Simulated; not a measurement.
```xyz
3
Lattice="0.0000 3.1773 3.1176 3.1773 0.0000 3.1176 3.1773 3.1773 0.0000" Properties=species:S:1:pos:R:3 pbc="T T T"
Mg     1.5886     1.5886     1.5588
Mg     4.7659     4.7659     4.6764
Si     0.0000     0.0000     0.0000
```

Calculation: r2SCAN with spin-orbit coupling, rigid bands (plane waves, PAW). Condition of this run: uniaxial stress zz = 2 GPa (compression positive) (the target of the relaxation). How the cell was made: cell and atoms relaxed with r2SCAN, then loaded as said.

Task: Predict the hole conductivity mass (n e² τ/σ) at 300 K, by direction if it differs.

Result: 0.43 (x), 0.43 (y), 0.40 (z) mₑ.

Task: And the band gap?

Result: 0.32 eV at this level; semilocal functionals usually fall short of the measured gap.

Rigid bands, one relaxation time for all states, no polarons.
